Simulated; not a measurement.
Take AlP in the zinc blende structure (space group F-43m, No. 216; a = 5.479 Å) as the base.

The other end (x = 1) is InP in the zinc blende structure (space group F-43m, No. 216): 25.76 Å³/atom, gap 1.03 eV.

Level of theory: Kohn–Sham DFT with the r2SCAN functional, run with PAW and 500 eV plane waves, spin-orbit coupling left out.

Base values:

| Quantity | Value |
|---|---|
| Band gap | 1.93 eV |

One thing is altered: a fraction x = 0.25 of the Al sites is given to In, ordered in a cell of 8 atoms (starting symmetry I-42m) and fully relaxed.

Tabulated Pauling electronegativity and covalent radius: Al 1.61, 1.21 Å; In 1.78, 1.42 Å.

Starting cell:

```
CELL_PARAMETERS angstrom
      0.00000    -5.59194     0.00000
      0.00000     0.00000    -5.59194
      5.59194     2.79597     2.79597
ATOMIC_POSITIONS crystal
  P  0.87500 0.87500 0.25000
  P  0.37500 0.37500 0.25000
  P  0.62500 0.12500 0.75000
  P  0.12500 0.62500 0.75000
  Al 0.00000 0.00000 0.00000
  Al 0.50000 0.50000 0.00000
  Al 0.75000 0.25000 0.50000
  In 0.25000 0.75000 0.50000
```

### Question
What does the calculation give for the mean first-shell distances after the change?

### Answer
The mean first-shell distances amounts to Al–P 2.377 Å (end compound 2.372 Å), In–P 2.540 Å (end compound 2.558 Å).

### Question
Predict the new band gap.

### Answer
The band gap increases by 0.09 eV, from 1.93 eV to 2.02 eV.

### Question
Estimate the effect on the deviation of the volume from the linear.

### Answer
The deviation of the volume from the linear (Vegard-type) interpolation amounts to -0.8 %.

Each cell is one ordered arrangement of few atoms, which overstates ordering effects compared with a random alloy. Whether these cells are dynamically stable was not tested.
